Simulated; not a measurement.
A run: Ti2N with a change (pressure 0.3 GPa); Kohn–Sham DFT with the PBEsol functional, run with PAW and 420 eV plane waves, no spin-orbit coupling.

Input:

Input:
```yaml
crystal:
  lattice:
    - [4.9021745423, 0, 0]
    - [0, 4.9021745423, 0]
    - [0, 0, 3.0034252972]
  atoms:
    - { symbol: Ti, position: [0.7969636218, 0.2030363782, 0.5] }
    - { symbol: Ti, position: [0.2030363782, 0.7969636218, 0.5] }
    - { symbol: Ti, position: [0.2969636218, 0.2969636218, 0] }
    - { symbol: Ti, position: [0.7030363782, 0.7030363782, 0] }
    - { symbol: N, position: [0.5, 0.5, 0.5] }
    - { symbol: N, position: [0, 0, 0] }
basis: { ecutwfc: 420, ecutrho_ratio: 4, xc_grid: 2, fft_grid_basis: typed }
kpoints: { mp_grid: { grid: [10, 10, 15] } }
hamiltonian:
  xc: pbesol
  dispersion: none
  pseudopotentials: { kind: paw }
scf: { occupations: { method: fermi_dirac, width: 0.05 } }
relax: { f_tol: 0.01, max_steps: 60, cell: { stress_tol: 0.02, p_target: 0.3 } }
output: { forces: true, stress: true }
checkpoint: { write: state.ck, write_every: 1000 }
```

Output (explanatory and most iteration lines left out):

```
Relaxation: its limit of steps is 60 (relax.max_steps)
Pseudopotential: Ti, paw, valence charge 12
Pseudopotential: N, paw, valence charge 5
Crystal: 6 atoms, lattice volume = 72.176 Å³
Basis set: ecut = 420 eV, 1375 PW (Γ), exchange–correlation on 72×72×48 points (8 copies of the dense FFT grid, shifted against one another)
Bands: 35, of which v1, the nominal top of the filled ones, is band 29 counted from 1 (28 counted from 0)
Symmetry: 16 space group operations
Space group: P42/mnm (ITA 136), of the structure as read, at distance tolerance 4.2e-5 Å
k-points: 168 of 1500
Functional: x = pbesol(κ = 0.804, μ = 0.12345679012345678), c = pbesol(β = 0.046)
SCF iter   1: F=—  HF=-10661.382344 eV  |F-HF|=—  |Δ(HF+E_count)|=         —  Δρ=1.04e-2  dr2=4.58e-2  ethr=1.77e-3  ⟨swp⟩=4.6  Hψ=23167  notcnv=0  defer=1
SCF iter   2: F=—  HF=-10661.370667 eV  |F-HF|=—  |Δ(HF+E_count)|=   1.17e-2  Δρ=5.24e-3  dr2=1.12e-2  ethr=7.90e-5  ⟨swp⟩=2.0  Hψ=9156  notcnv=0  defer=11
SCF 1 converged in 7 iterations: F = -10661.368148 eV  dr2 = 2.26e-8
relax step   1: F+E_penalty+E_count = -10661.36814815 eV  Δ(F+E_penalty+E_count) = +0.000e0 eV  max|allowed force component| = 4.133e-5 eV/Å  Δτ_max = 0.0000 Å  P = +0.005 GPa  Ω = 72.176 Å³  (7 SCF iters, dr2 threshold 1.00e-7 eV, accepted)
[... steps on the carried basis left out ...]
relax step   6: F+E_penalty+E_count = -10661.36805343 eV  Δ(F+E_penalty+E_count) = -5.578e-8 eV  max|allowed force component| = 8.998e-4 eV/Å  Δτ_max = 0.0000 Å  P = +0.298 GPa  Ω = 72.079 Å³  stress off target by 1.03e-2 GPa  SCF on the basis re-selected at this cell (its energy is not comparable with the rows above)  (8 SCF iters)
SCF converged after 8 iterations
Free energy (F): -10661.368053 eV
Internal energy: -10661.345303 eV  (E = F + TS)
E sigma→0 (E₀):  -10661.356678 eV
Entropy (-TS):   -0.022751 eV (-3.792 meV/atom)
Fermi energy:    14.933254 eV
--- Forces (eV/Å), atoms counted from 1 ---
  atom   1  Ti     0.00089985    -0.00089985     0.00000000
  atom   2  Ti    -0.00089985     0.00089985    -0.00000000
  atom   3  Ti     0.00089985     0.00089985    -0.00000000
  atom   4  Ti    -0.00089985    -0.00089985     0.00000000
  atom   5  N      0.00000000     0.00000000     0.00000000
  atom   6  N     -0.00000000     0.00000000     0.00000000
--- Stress (GPa, compression-positive) ---
        0.302714      -0.000000      -0.000000
       -0.000000       0.302714      -0.000000
       -0.000000      -0.000000       0.289711
  P = ⅓ Tr σ = 0.2984 GPa (2.984 kbar)
--- Relaxed structure (4 steps of the walk, 4 accepted, 2 SCFs on fresh bases) ---
  cell:  # Å, volume = 72.0792 Å³
    - [4.899833328546234, -2.8566314807761225e-35, 4.411172404268354e-34]
    - [-1.4393879554298293e-35, 4.899833328546234, 1.4172435253462934e-34]
    - [2.7025924333054715e-34, 8.683054876134346e-35, 3.002251579732265]
  atoms:
    - { symbol: Ti, position: [0.7969273180823416, 0.20307268191765845, 0.49999999999999994] }
    - { symbol: Ti, position: [0.20307268191765845, 0.7969273180823416, 0.49999999999999994] }
    - { symbol: Ti, position: [0.29692731808234163, 0.29692731808234163, 3.4577531084679094e-35] }
    - { symbol: Ti, position: [0.7030726819176585, 0.7030726819176585, -3.856443340515273e-35] }
    - { symbol: N, position: [0.5, 0.5, 0.49999999999999994] }
    - { symbol: N, position: [-1.84159020377914e-36, 3.68318040755828e-36, 6.71094591191396e-36] }
```

Load acts through the strain it causes; cell and atoms are relaxed under it. Whether these cells are dynamically stable was not tested. All final runs are without spin polarisation. The cell was made from Ti$_{2}$N in the anti-rutile structure (space group P4_2/mnm, No. 136) by this change: pressure 0.3 GPa.
